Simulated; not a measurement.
A set of related cells and their net magnetic moment of the cell.

Cell A: a slab of Si (diamond, Fd-3m) cut along (100), 71 atoms, rectangular cell of 7.74 × 15.47 Å (119.7 Å²), symmetry Pm within 0.02 Å, 10.0 Å thick under 16 Å of vacuum, in-plane vectors held at the crystal's; planes from bottom to top: H8 | Si8H8 | Si8 × 5 | Cl7, its two faces unlike (dipole correction applied); added, foreign or displaced atoms, above the top plane and below the bottom plane and within the planes: Si2Cl bound through Si to 2 Si at 2.34 Å; three times Si2Cl2 bound through Si to 2 Si at 2.36 Å; 12 times H bound to 1 Si at 1.50 Å; four times H bound to 1 Si at 1.51 Å; spin state with PBE: net moment 1.0 μB a cell, k-point mesh 3×2×1.
```xyz
71
Lattice="7.7353 0.0000 0.0000 0.0000 15.4707 0.0000 0.0000 0.0000 25.5317" Properties=species:S:1:pos:R:3 pbc="T T T"
Si     0.0001    -0.1437     8.9248
Si     0.0016     3.7874     8.9480
Si     0.0009     7.5837     8.9297
Si    -0.0009    11.5231     8.9387
Si     3.8676    -0.1437     8.9248
Si     3.8661     3.7874     8.9480
Si     3.8667     7.5837     8.9297
Si     3.8685    11.5231     8.9387
Si     1.9338     0.2011    10.2105
Si     1.9338     4.1553    10.2276
Si     1.9338     7.9291    10.2158
Si     1.9338    11.8940    10.2131
Si     5.8015     0.2066    10.2081
Si     5.8015     4.1667    10.2185
Si     5.8015     7.9330    10.2119
Si     5.8015    11.8972    10.2148
Si     1.9338     2.1695    11.4907
Si     1.9338     6.0427    11.6728
Si     1.9338     9.9090    11.4772
Si     1.9338    13.7807    11.6591
Si     5.8015     2.1809    11.4796
Si     5.8015     6.0489    11.6708
Si     5.8015     9.9103    11.4769
Si     5.8015    13.7866    11.6585
Si    -0.0015     2.1290    12.8129
Si    -0.0002     6.0027    13.0673
Si    -0.0001     9.8634    12.8054
Si    -0.0002    13.7390    13.0513
Si     3.8691     2.1290    12.8129
Si     3.8678     6.0027    13.0673
Si     3.8677     9.8634    12.8054
Si     3.8679    13.7390    13.0513
Si     0.0015     0.2886    14.3013
Si    -0.0017     3.9661    14.3017
Si     0.0024     8.0343    14.3067
Si    -0.0026    11.7070    14.2858
Si     3.8661     0.2886    14.3013
Si     3.8694     3.9661    14.3017
Si     3.8653     8.0343    14.3067
Si     3.8703    11.7070    14.2858
Si     1.9338     0.9378    15.4585
Si     1.9338     3.3394    15.5051
Si     1.9338     8.6723    15.5168
Si     1.9338    11.1028    15.4950
Si     5.8015     0.9165    15.5055
Si     5.8015     3.3451    15.5104
Si     5.8015     8.6610    15.5093
Si     5.8015    11.0874    15.5007
H      0.0029     0.4735     7.5620
H     -0.0008    13.8478     8.6705
H      0.0099     4.2758     7.5335
H     -0.0030     2.2862     8.8358
H      0.0036     8.2019     7.5672
H      0.0000     6.1049     8.6751
H     -0.0010    12.0152     7.5255
H     -0.0034    10.0221     8.8233
H      3.8647     0.4735     7.5620
H      3.8684    13.8478     8.6705
H      3.8578     4.2758     7.5335
H      3.8707     2.2862     8.8358
H      3.8640     8.2019     7.5672
H      3.8677     6.1049     8.6751
H      3.8687    12.0152     7.5255
H      3.8711    10.0221     8.8233
Cl     1.9338     4.0491    17.4582
Cl     1.9338     7.9943    17.4768
Cl     1.9338    11.8561    17.4307
Cl     5.8015    15.6970    17.4656
Cl     5.8015     4.0392    17.4653
Cl     5.8015     7.9744    17.4662
Cl     5.8015    11.7801    17.4557
```

Cell B: a slab of Si (diamond, Fd-3m) cut along (100), 70 atoms, rectangular cell of 7.74 × 15.47 Å (119.7 Å²), symmetry Pm within 0.02 Å, 9.9 Å thick under 16 Å of vacuum, in-plane vectors held at the crystal's; planes from bottom to top: H8 | Si8H8 | Si8 × 5 | Cl6, its two faces unlike (dipole correction applied); added, foreign or displaced atoms, above the top plane and below the bottom plane and within the planes: two times Si2Cl bound through Si to 2 Si at 2.35 Å; two times Si2Cl2 bound through Si to 2 Si at 2.36 Å; 12 times H bound to 1 Si at 1.50 Å; four times H bound to 1 Si at 1.51 Å; spin state with PBE: parallel moments, net moment 2.0 μB a cell, k-point mesh 3×2×1.
```
CELL_PARAMETERS angstrom
      7.73533     0.00000     0.00000
      0.00000    15.47067     0.00000
      0.00000     0.00000    25.53175
ATOMIC_POSITIONS crystal
  Si 0.00014 0.99063 0.34978
  Si 0.00027 0.24516 0.35018
  Si 0.00014 0.49063 0.34978
  Si 0.00027 0.74516 0.35018
  Si 0.49986 0.99063 0.34978
  Si 0.49973 0.24516 0.35018
  Si 0.49986 0.49063 0.34978
  Si 0.49973 0.74516 0.35018
  Si 0.25000 0.01288 0.40019
  Si 0.25000 0.26854 0.40038
  Si 0.25000 0.51288 0.40019
  Si 0.25000 0.76854 0.40038
  Si 0.75000 0.01364 0.39990
  Si 0.75000 0.26962 0.39988
  Si 0.75000 0.51364 0.39990
  Si 0.75000 0.76962 0.39988
  Si 0.25000 0.14036 0.45002
  Si 0.25000 0.39062 0.45694
  Si 0.25000 0.64036 0.45002
  Si 0.25000 0.89062 0.45694
  Si 0.75000 0.14138 0.44947
  Si 0.75000 0.39143 0.45670
  Si 0.75000 0.64138 0.44947
  Si 0.75000 0.89143 0.45670
  Si 0.99970 0.13783 0.50174
  Si 0.99983 0.38810 0.51144
  Si 0.99970 0.63783 0.50174
  Si 0.99983 0.88810 0.51144
  Si 0.50030 0.13783 0.50174
  Si 0.50017 0.38810 0.51144
  Si 0.50030 0.63783 0.50174
  Si 0.50017 0.88810 0.51144
  Si 0.00031 0.01910 0.56022
  Si 0.99945 0.25662 0.55991
  Si 0.00031 0.51910 0.56022
  Si 0.99945 0.75662 0.55991
  Si 0.49969 0.01910 0.56022
  Si 0.50055 0.25662 0.55991
  Si 0.49969 0.51910 0.56022
  Si 0.50055 0.75662 0.55991
  Si 0.25000 0.06149 0.60562
  Si 0.25000 0.21686 0.60698
  Si 0.25000 0.56149 0.60562
  Si 0.25000 0.71686 0.60698
  Si 0.75000 0.05955 0.60735
  Si 0.75000 0.21656 0.60742
  Si 0.75000 0.55955 0.60735
  Si 0.75000 0.71656 0.60742
  H  0.00110 0.03001 0.29625
  H  0.99977 0.89494 0.34024
  H  0.00173 0.27737 0.29490
  H  0.99933 0.14821 0.34533
  H  0.00110 0.53001 0.29625
  H  0.99977 0.39494 0.34024
  H  0.00173 0.77737 0.29490
  H  0.99933 0.64821 0.34533
  H  0.49890 0.03001 0.29625
  H  0.50023 0.89494 0.34024
  H  0.49827 0.27737 0.29490
  H  0.50067 0.14821 0.34533
  H  0.49890 0.53001 0.29625
  H  0.50023 0.39494 0.34024
  H  0.49827 0.77737 0.29490
  H  0.50067 0.64821 0.34533
  Cl 0.25000 0.26613 0.68288
  Cl 0.25000 0.76613 0.68288
  Cl 0.75000 0.01478 0.68411
  Cl 0.75000 0.26144 0.68403
  Cl 0.75000 0.51478 0.68411
  Cl 0.75000 0.76144 0.68403
```

All numbers come from an electronic-structure code, plane waves with PAW, its PAW set soft_1, cutoff 420 eV, 500 eV for r2SCAN. The structures are at rest with PBE, within the held lattices; other levels are single points on them. HSE06 runs on coarser k-point meshes. Neutral cells; Fermi-Dirac smearing of at most 0.05 eV in the solids, energies taken to zero width. The lattices are those relaxed with PBE, so at other levels the solids can be strained, which adds to the spread. Larger cells are relaxed from a start prepared with the learned potential CHGNet, on a coarser mesh till forces fall under 0.03 eV/Å, which some starts already meet. Cells are local rest points, mostly with their start's symmetry. Spin states are those reached from the starting moments, not proven ground states. No correction for cell size. A dispersion term ran beside these levels; it doesn't touch the electrons. Collinear spins.

Values (μB):

| cell | PBE | r2SCAN | HSE06 |
|---|---|---|---|
| A | 1.00 | 1.00 | 1.00 |
| B | 2.00 | 2.00 | 2.00 |

With PBE the value of B exceeds that of A by 1 μB. With r2SCAN the value of B exceeds that of A by 1 μB. With HSE06 the value of B exceeds that of A by 1 μB.
